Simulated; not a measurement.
## Response to strain in SiC

The reference is SiC in the zinc blende structure (space group F-43m, No. 216; a = 4.357 Å). Axes: x, y, z lie along the cube axes.

Strains are applied to the cell and any free atomic positions relax.

Calculations: PBEsol/PAW, without spin-orbit coupling.

Candidates:
(a) uniaxial strain ε_zz = +2.00 %
(b) uniaxial strain ε_zz = −2.50 %
(c) uniaxial strain ε_zz = +3.00 %
(d) uniaxial strain ε_zz = −1.50 %
(e) uniaxial strain ε_zz = −1.00 %

Notes on the quantities. energy relative to the base: free energy F.

### Question
Order them by energy relative to the base, highest first.

### Answer
(c) uniaxial strain ε_zz = +3.00 % (+11 meV/atom), (b) uniaxial strain ε_zz = −2.50 % (+7.9 meV/atom), (a) uniaxial strain ε_zz = +2.00 % (+5.0 meV/atom), (d) uniaxial strain ε_zz = −1.50 % (+2.8 meV/atom), (e) uniaxial strain ε_zz = −1.00 % (+1.3 meV/atom)

Whether these cells are dynamically stable was not tested.
